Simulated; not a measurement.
**ZnS: response to strain**

Start from ZnS in the wurtzite structure (space group P6_3mc, No. 186; a = 3.845 Å, c = 6.305 Å). Axes: x lies along a and z along c of the hexagonal cell.

Strains are applied to the cell and any free atomic positions relax.

Level of theory: plane-wave PAW DFT at the PBE level (unnamed code 420 eV), without spin-orbit coupling.

| uniaxial strain ε_xx (%) | band gap (eV) |
|---|---|
| 0 | 2.08 |
| 0.6 | 2.05 |
| 1.2 | 2.02 |
| 1.8 | ? |
| 2.4 | 1.95 |
| 3 | 1.92 |

Q: Fit E_g = E₀ + Dε (ε in %) to the rows shown and predict the withheld row.

A: Least squares on the printed values gives E₀ = 2.08 eV, D = -54.1 meV per % of strain (largest residual 0.00 eV); this predicts 1.98 eV, and the run gives 1.99 eV, in agreement.

Stability against distortions was not tested.
